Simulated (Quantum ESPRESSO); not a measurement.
Quantum ESPRESSO run on HfZn (P1, 2 atoms in the cell): self-consistent single point.

Method: PBEsol, GBRV 1.5 ultrasoft (PBESOL) pseudopotentials (plane waves; Quantum ESPRESSO 7.5).

```
CELL_PARAMETERS angstrom
      3.27510     0.00000     0.00000
      0.00000     3.27510     0.00000
      0.00000     0.00000     3.27510
ATOMIC_POSITIONS crystal
  Hf 0.52208 0.49343 0.52557
  Zn 0.97792 0.00657 0.97443
```

Reference input (self-consistent single point, DFT, PBEsol, plane waves, GBRV 1.5 ultrasoft (PBESOL) pseudopotentials): ecutwfc = 50 Ry; ecutrho = 400 Ry; occupations = smearing; smearing = fermi-dirac; degauss = 0.0073499 Ry; potentials = {Hf: hf_pbesol_v1.uspp.F.UPF, Zn: zn_pbesol_v1.uspp.F.UPF}; K_POINTS = automatic 8 8 8 1 1 1; conv_thr = 1e-10 Ry. This run's input differs from it in these lines:

```diff
@@ -16,3 +16,3 @@
     smearing = 'fermi-dirac',
-    degauss = 0.0073499,
+    degauss = 0.0018375,
 /
```

The program printed (abridged):

```
     Self-consistent Calculation

     iteration #  1     ecut=    50.00 Ry     beta= 0.70

     negative rho (up, down):  9.971E-02 0.000E+00

     total energy              =    -553.01313171 Ry
     estimated scf accuracy    <      87.84210029 Ry

     iteration #  2     ecut=    50.00 Ry     beta= 0.70

     negative rho (up, down):  8.339E-02 0.000E+00

     total energy              =    -614.62209872 Ry
     estimated scf accuracy    <     142.26489353 Ry

     iteration #  3     ecut=    50.00 Ry     beta= 0.70

     negative rho (up, down):  1.019E-01 0.000E+00

     total energy              =    -622.64278775 Ry
     estimated scf accuracy    <      22.26887310 Ry

   [... 14 blocks of this kind left out ...]

     iteration # 18     ecut=    50.00 Ry     beta= 0.70

     negative rho (up, down):  1.137E-01 0.000E+00

     total energy              =    -619.80073275 Ry
     estimated scf accuracy    <          5.4E-09 Ry

     iteration # 19     ecut=    50.00 Ry     beta= 0.70

     negative rho (up, down):  1.137E-01 0.000E+00
     End of self-consistent calculation

     Number of k-points >= 100: set verbosity='high' to print the bands.

     the Fermi energy is    15.1156 ev

!    total energy              =    -619.80073275 Ry
     estimated scf accuracy    <          1.7E-11 Ry
     smearing contrib. (-TS)   =      -0.00001869 Ry
     internal energy E=F+TS    =    -619.80071407 Ry

     convergence has been achieved in  19 iterations

     negative rho (up, down):  1.137E-01 0.000E+00

     Forces acting on atoms (cartesian axes, Ry/au):

     atom    1 type  1   force =    -0.02799525    0.00857979   -0.03209096
     atom    2 type  2   force =     0.02799525   -0.00857979    0.03209096

     Total force =     0.061436     Total SCF correction =     0.000001

     negative rho (up, down):  1.137E-01 0.000E+00
          total   stress  (Ry/bohr**3)                   (kbar)     P=       -6.70
  -0.00005336  -0.00002869   0.00010105           -7.85       -4.22       14.87
  -0.00002869  -0.00001644  -0.00003234           -4.22       -2.42       -4.76
   0.00010105  -0.00003234  -0.00006678           14.87       -4.76       -9.82

   JOB DONE.
```

The run converged in 19 iterations. Against the reference run the free energy goes up by 3.8 meV/atom, the pressure goes from -0.47 to -0.67 GPa and the largest force goes from 1.130 to 1.117 eV/Å. The k-mesh was held fixed, and at the narrower smearing it samples no level between 15.00 and 15.21 eV, around the Fermi energy. These changes therefore mix the effect of smearing with that of a coarse mesh, and a denser mesh is needed to separate them.

The starting cell comes from a database of computed structures (which also holds hypothetical and non-ambient phases and stackings), without a prior relaxation at this level. Its atoms were displaced at random from the sites of space group no. 221. Forces in this geometry exceed 1 eV/Å.

Cost on one core of a shared machine: roughly 5 min.
